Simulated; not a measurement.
## Cd: transverse stress against strain

Cd (hcp, P6_3/mmc, 22.886 Å³/atom and stress up to 0.01 GPa in the relaxed cell, c along z) under a strain ε along a direction in the basal plane (axis x), the other axes held. PBE in a plane-wave DFT program (PAW, default set), 420 eV, 22×22×10 Γ-centred mesh, Fermi-Dirac smearing 0.10 eV; ions are relaxed, or left where forces stay under 0.02 eV/Å, within the symmetry of each cell. The relaxed PBE cell is larger than the measured one; the values below rest on it. Stress is positive for a compressed cell.

Here s stands for strain and y for stress zz.

```csv
strain (%),stress zz (GPa)
-1.50,0.47
-1.00,0.31
-0.50,0.15
0.00,0.00
0.50,-0.14
1.00,-0.29
1.50,-0.42
3.00,?
```

Taking a straight line for y over the 7 complete rows: Means: s 0, y 0.011. About the means, the sum of products is -2.0800 and the sum of squares of s is 7.0000; the slope is their ratio. Least squares gives y = 0.011 - 0.2971·s. Residuals (row less fit): 0.013, 0.002, -0.010, -0.011, -0.002, -0.004, 0.015; standard error 0.011 (degrees of freedom: 5). The slope gives the elastic constant C13 = about 30 GPa.

Task: Estimate the missing y (s = 3.00); what did the run itself give?

Result: y = 0.011 - 0.2971 × 3.0 = -0.880 GPa. The calculation gives -0.82 GPa, 0.060 GPa above the prediction (4.7 % of the range of y in the table once this row is filled in). The row lies outside the fitted rows, so this is an extrapolation. From the scatter of the fitted rows alone, a prediction at this place has a standard error of 0.017 GPa, so the miss is 3.5 times that.

A polynomial of degree 2 through the 12 other runs of the series gives -0.81 there, so most of the miss is curvature that the fit leaves out. In a metal these values are sensitive to mesh and smearing; energies are taken to zero smearing, stresses follow the free energy. Rows are the converged runs of the series near zero and its far end; series whose fitted rows scatter by over a few per cent of the range, as at a crossing or softening among them, aren't shown in this form, nor equations of state whose B0' disagrees with the runs' pressures. Most that stay on the fit to the last digits aren't either.
